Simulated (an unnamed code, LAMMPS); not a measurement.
Σ33 (554) [1-10] symmetric tilt, annealed from start 1, in Si (diamond structure). Cell 31.42 × 15.47 × 26.22 Å, Si624, 624 atoms. Prepared with modified Tersoff potential of Kumagai et al. (Si.tersoff.mod) in LAMMPS: 40 ps at 1250 K, cooling over 40 ps and minimisation with the cell free along the normal, at the potential's lattice parameter; then scaled to the PBE one. 

Basis: localised support functions (accuracy medium) on a full density matrix. k-points: zone centre alone; occupations: Fermi-Dirac, 0.020 eV; spin polarisation not allowed. Spin-orbit coupling is left out.

The relaxation was stopped after a set number of steps, with force components up to 0.341 eV/Å left.

Q: Predict the energy, gap and bonding from PBE, support functions at accuracy medium on the grid of 420 eV in the unnamed code.

A: 
* **energy over the perfect crystal(s), per atom**: 71 meV/atom
* **boundary energy (mean of two; the reference samples k-space alike but not identically)**: 0.73 J/m²
* **Kohn-Sham gap of the cell on its k-mesh**: 0.36 eV
* **weight of the highest filled level on the atoms near the boundaries**: 0.65
* **weight of the lowest empty level on the atoms near the boundaries**: 0.57
* **coordination (neighbours within 2.815 Å)**: 98.1 % 4-fold, 1.9 % 5-fold
* **Si-Si bonds, mean ± spread**: 2.375 ± 0.049 Å
* **bond angles, mean ± spread**: 109.2° ± 7.3°
* **pressure**: 0.18 GPa
